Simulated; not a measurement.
The reference is SnO$_{2}$ (space group P4_2/nmc, No. 137; a = 3.593 Å, c = 5.532 Å; a hypothetical phase, not in the database extracts checked; a tetragonally distorted fluorite structure, as in tetragonal zirconia).

(Cell as relaxed with PBE.)

Levels (PAW): PBE (420 eV, no spin-orbit coupling); PBEsol (420 eV, no SOC).

Each level relaxes its own structure.

```csv
quantity,PBE,PBEsol
volume per atom,11.90 Å³,(withheld)
lattice parameter a,3.593 Å,(withheld)
lattice parameter c,5.532 Å,(withheld)
band gap,0.79 eV,(withheld)
gap character,"indirect, M → Γ",(withheld)
electron mass,"0.16 mₑ along c, 0.13 mₑ across",(withheld)
```

Problem. Predict the PBEsol column.

Solution. 
- volume per atom, PBEsol: 11.40 Å³
- lattice parameter a, PBEsol: 3.558 Å
- lattice parameter c, PBEsol: 5.403 Å
- band gap, PBEsol: 0.93 eV
- gap character, PBEsol: indirect, M → Γ
- electron mass, PBEsol: 0.17 mₑ along c, 0.14 mₑ across

PBE's volume per atom lies 0.50 Å³ above PBEsol's (4.4 %); PBE's lattice parameter a lies 0.035 Å above PBEsol's (1.0 %); PBE's lattice parameter c lies 0.1297 Å above PBEsol's (2.4 %); PBE's band gap lies 0.147 eV below PBEsol's; the two agree on the gap character. Neither level is exact; PBEsol is the comparison here, not a measurement.

Effective masses come from finite differences of ±0.01 Å⁻¹. Whether these cells are dynamically stable was not tested. No dispersion term is included.
